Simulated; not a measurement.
Starting structure for a constructed model of the (100) surface of fcc Al, a layer of Au in place of the third plane (bottom of the slab: a bare face, its two planes held).

```yaml
crystal:
  lattice:
    - [2.85810, 0.00000, 0.00000]
    - [0.00000, 2.85810, 0.00000]
    - [0.00000, 0.00000, 26.50000]
  atoms:
    - { symbol: Al, position: [0.50000, 0.50000, 0.30595] }
    - { symbol: Al, position: [0.00000, 0.00000, 0.38221] }
    - { symbol: Al, position: [0.50000, 0.50000, 0.45847] }
    - { symbol: Au, position: [0.00000, 0.00000, 0.53813] }
    - { symbol: Al, position: [0.50000, 0.50000, 0.61779] }
    - { symbol: Al, position: [0.00000, 0.00000, 0.69405] }
```

Calculation: PBE (plane waves to 420 eV, PAW).

Slab: 6 atoms, 10.3 Å thick at the start (thin: gaps and levels are the slab's own); k 13x13x1, smearing 0.1 eV, dipole-corrected; 2 atoms held, the rest relaxed; held to the start's symmetry, so lower structures may exist; no spin, no spin-orbit, no U. Held atoms (counted from 1): 1, 2.

Question: Which atoms move most when this structure relaxes, how far, and what energy is gained?

Answer: the energy falls by 0.055 eV. It is one candidate, not shown to be the stable structure of the face. Moves over a fifth of the largest (Å, atoms counted from 1):

| atom | Δx | Δy | Δz |
|---|---|---|---|
| Al5 | 0.00 | 0.00 | -0.22 |
| Al6 | 0.00 | 0.00 | -0.19 |
| Au4 | 0.00 | 0.00 | -0.09 |
| Al3 | 0.00 | 0.00 | 0.05 |

Path of the relaxation:

```tsv
step	E − E_final (eV)	largest force component (eV/Å)
1	0.055	0.442
2	0.005	0.152
3	0.000	0.025
4	0.000	0.006
```
